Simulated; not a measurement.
BeS under load (space group I-4m2), r2SCAN with spin-orbit coupling, rigid bands. Condition of this run: biaxial stress xx = yy = -1 GPa (compression positive) (the target of the relaxation). Band gap 3.50 eV, N_c = 7.45e18 cm⁻³ and N_v = 2.42e19 cm⁻³ at 300 K, conductivity masses along y (a = (0.00, 2.45, 2.42) Å; b = (2.45, 0.00, 2.42) Å; c = (2.45, 2.45, 0.00) Å) of 0.306 mₑ (electrons) and 0.799 mₑ (holes). Take k_BT = 0.02585 eV.

Problem. Find the intrinsic carrier density and the intrinsic Fermi level.

Solution. n_i = √(N_c N_v) exp(−E_g/2k_BT) = 1.34e19 × exp(−67.69) = 5.4e-11 cm⁻³. The level lies (k_BT/2) ln(N_v/N_c) = 15 meV from mid-gap (positive towards the conduction band). Each 0.1 eV added to the gap lowers n_i by a factor of 6.9.

Problem. A film of it is 5 nm thick, with its normal along the direction named. Estimate the confinement energies in an infinite well.

Solution. ħ²π²/(2m t²) = 0.376 eV·nm²/(m/mₑ × t²) gives 49.2 meV for electrons and 18.8 meV for holes, so the gap would widen to about 3.57 eV. Finite barriers and nonparabolic bands lower this, and with several valleys or bands the heaviest mass along the normal sets the lowest level, not this average.

Problem. What thermal injection velocity √(2k_BT/πm) limits a ballistic channel along the direction named?

Solution. 9.73e6 cm/s for electrons and 6.02e6 cm/s for holes, a ratio of √(m_h/m_e) = 1.62, for dilute carriers.

Rigid bands with the computed gap; masses take one relaxation time for all states.
